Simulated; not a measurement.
## Band gap of Te3As2 (model structure, R-3m, No. 166, 5 atoms in the cell) at several levels of theory

No measured value is used here.

| level (code) | value (eV) | cell (Å³/atom) |
|---|---|---|
| LDA | [?] | 26.40 |
| PBEsol+SOC | 0.00 | 27.02 |
| r²SCAN+SOC | 0.02 (indirect) | 27.02 |

Problem. What belongs in the gaps?

Solution. 
- LDA, value (eV): 0.13

Computed values are for a static lattice. Spin–orbit coupling is included only where a level's name says +SOC; with heavier elements it mostly lowers gaps and can invert bands. The +SOC gaps are read on the 16×16×16 k-mesh alone and are upper bounds: the 0.00 is a gap of 0.004 eV on that mesh, and both +SOC gaps may close between its points.  Values are at the PBEsol cell; LDA at the level's own equilibrium cell. Cutoffs differ between the levels. The program's density-functional and Hartree–Fock values are scalar-relativistic unless marked +SOC, with PAW data made under PBE.

A model structure was made by putting elements into a prototype or built by hand; it is no filed structure, need not be a known phase, and can be a saddle point held by its symmetry.
